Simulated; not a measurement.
The program is run on TaS2 (P6_3/mmc, 6 atoms in the cell), and the run fails. The aim is a self-consistent single point with DFT, LDA (PW92), plane waves, default PAW files made with PBE.

Cell that was meant: a = 3.3385 Å, b = 3.3385 Å, c = 12.5511 Å, α = 90.00°, β = 90.00°, γ = 120.00°.

Part of the input:

```yaml
  atoms:
    - { symbol: Ta, position_ang: [0.000000, 0.000000, 3.137767] }
    - { symbol: Ta, position_ang: [0.000000, 0.000000, 9.413303] }
    - { symbol: s, position_ang: [-0.000002, 1.927496, 1.588087] }
    - { symbol: S, position_ang: [1.669262, 0.963747, 10.962983] }
    - { symbol: S, position_ang: [1.669262, 0.963747, 7.863622] }
    - { symbol: S, position_ang: [-0.000002, 1.927496, 4.687448] }
```

The program printed (abridged):

```
Error: YAML parse error: error: line 9 column 17: `s` is not an element symbol (H … Og, case-exact)
  --> <input>:9:17
   |
 7 |     - { symbol: Ta, position_ang: [0.000000, 0.000000, 3.137767] }
 8 |     - { symbol: Ta, position_ang: [0.000000, 0.000000, 9.413303] }
 9 |     - { symbol: s, position_ang: [-0.000002, 1.927496, 1.588087] }
   |                 ^ `s` is not an element symbol (H … Og, case-exact)
10 |     - { symbol: S, position_ang: [1.669262, 0.963747, 10.962983] }
11 |     - { symbol: S, position_ang: [1.669262, 0.963747, 7.863622] }
   |
```

### Question
From the messages shown, name the fault and mend the input.

### Answer
The fault is a mistyped element symbol. The symbol names no element. To fix it, correct the symbol. The program stopped before any SCF iteration.

An input that runs soundly differs in these lines (not the only fix; some lines may just follow from the change or write a value another way):
```diff
-    - { symbol: s, position_ang: [-0.000002, 1.927496, 1.588087] }
+    - { symbol: S, position_ang: [-0.000002, 1.927496, 1.588087] }
```

With that input, the run converged in 8 iterations: free energy E − TS (on the zero of these files) -22849.9458 eV; Fermi level (on the code's own zero) 8.71 eV; pressure -5.43 GPa; largest force (vector length) 0.281 eV/Å (DFT, LDA (PW92), plane waves, default PAW files made with PBE).

On the sound input: the starting cell comes from a database of computed structures (which also holds hypothetical and non-ambient phases and stackings), without a prior relaxation at this level. Spin polarisation is off. With a pressure of about -5 GPa the cell is away from its equilibrium volume at this level. The program's pressure includes its estimate of the finite-basis (Pulay) stress.
